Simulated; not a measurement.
Consider a periodic stack without vacuum, alpha cristobalite (0 0 1) on diamond (0 0 1) (film strained to the substrate, faces as cut): substrate slab C64, film Si8O14, surface cells [[2, 0], [2, 2]] and [[0, 1], [-1, 0]], film strained by -0.6 and -0.6 %, faces C/C and Si/Si as cut (like faces can put a slab off its formula). Its start:

```
CELL_PARAMETERS angstrom
      5.05093     0.00000     0.01071
      0.00000     5.05093     0.04216
      1.32513     1.29776    29.20629
ATOMIC_POSITIONS crystal
  C  0.98434 0.97941 0.05851
  C  0.48802 0.97994 0.05905
  C  0.98486 0.51349 0.05852
  C  0.48771 0.51313 0.05912
  C  0.24436 0.91105 0.03259
  C  0.74175 0.89523 0.03491
  C  0.24445 0.60024 0.03321
  C  0.74179 0.61221 0.03486
  C  0.71995 0.22778 0.11862
  C  0.21933 0.22774 0.11854
  C  0.71877 0.72636 0.12329
  C  0.21840 0.72631 0.12334
  C  0.97842 0.23769 0.08634
  C  0.47844 0.23775 0.08670
  C  0.97781 0.73557 0.09401
  C  0.47548 0.73563 0.09433
  C  0.95223 0.96158 0.18245
  C  0.45227 0.96159 0.18242
  C  0.95219 0.45412 0.18256
  C  0.45222 0.45407 0.18253
  C  0.21043 0.97189 0.15180
  C  0.71087 0.97189 0.15182
  C  0.21041 0.46293 0.15186
  C  0.71083 0.46306 0.15187
  C  0.68543 0.18801 0.24388
  C  0.18527 0.18802 0.24388
  C  0.68553 0.68935 0.24332
  C  0.18545 0.68936 0.24332
  C  0.94372 0.19784 0.21345
  C  0.44372 0.19779 0.21345
  C  0.94394 0.69891 0.21266
  C  0.44390 0.69893 0.21266
  C  0.91847 0.91879 0.30514
  C  0.41851 0.91882 0.30501
  C  0.91866 0.42037 0.30437
  C  0.41870 0.42013 0.30425
  C  0.17681 0.92841 0.27441
  C  0.67705 0.92841 0.27441
  C  0.17701 0.42998 0.27388
  C  0.67713 0.42997 0.27388
  C  0.65089 0.15494 0.36577
  C  0.15248 0.15493 0.36577
  C  0.65015 0.64590 0.36602
  C  0.15306 0.64594 0.36602
  C  0.91013 0.16377 0.33520
  C  0.41017 0.16367 0.33506
  C  0.91003 0.65639 0.33551
  C  0.41011 0.65623 0.33527
  C  0.88576 0.88080 0.42281
  C  0.38529 0.88622 0.42448
  C  0.88383 0.37756 0.43031
  C  0.38330 0.37843 0.43181
  C  0.14507 0.89247 0.39446
  C  0.64220 0.89244 0.39445
  C  0.14373 0.38915 0.39908
  C  0.64116 0.38912 0.39909
  C  0.62714 0.01210 0.48706
  C  0.10766 0.01053 0.48717
  C  0.62080 0.71344 0.48302
  C  0.11757 0.71289 0.48306
  C  0.87622 0.09923 0.45649
  C  0.37533 0.10436 0.46072
  C  0.87595 0.63420 0.45853
  C  0.37581 0.63824 0.45929
  Si 0.26844 0.36492 0.66191
  Si 0.85285 0.00530 0.53718
  Si 0.78636 0.47869 0.60040
  Si 0.32570 0.84425 0.72368
  O  0.33151 0.55128 0.70342
  O  0.48551 0.41247 0.61934
  O  0.81117 0.78384 0.57868
  O  0.97869 0.44010 0.64307
  O  0.26536 0.05835 0.68183
  O  0.87110 0.28676 0.55967
  Si 0.19344 0.28429 0.91037
  Si 0.80718 0.90261 0.78583
  Si 0.70971 0.38164 0.84804
  Si 0.32832 0.77243 0.97106
  O  0.25932 0.49356 0.94785
  O  0.41177 0.30074 0.86742
  O  0.71617 0.68527 0.82660
  O  0.90531 0.34807 0.89031
  O  0.10711 0.84852 0.76618
  O  0.18325 0.99245 0.93695
  O  0.61417 0.90260 0.74302
  O  0.79978 0.19228 0.80716
```

The start was prepared with a machine-learned potential, and the result is one local minimum, with the in-plane cell held and forces under 0.04 eV/Å; the film can end far from its bulk form.

Calculation: PBE (plane waves to 420 eV, PAW). Relaxed without spin polarisation; scalar-relativistic, without spin–orbit coupling; PBE gaps are too small against experiment. Its k-point mesh 5×5×1, Fermi–Dirac width 0.05 eV.

### Question
Predict the relaxed interface.

### Answer
- interface area = 25.5 Å²
- period = 29.26 Å
- gaps between the outermost planes at the two interfaces = 1.45 and 1.71 Å
- C–Si contacts across the interfaces within 1.22 times the sum of covalent radii = 4, mean 1.92 Å
- spin-polarised check at this geometry = local moments that cancel (net zero, absolute magnetisation 1.5 μB per cell), energy -0.21 eV against the run without spin
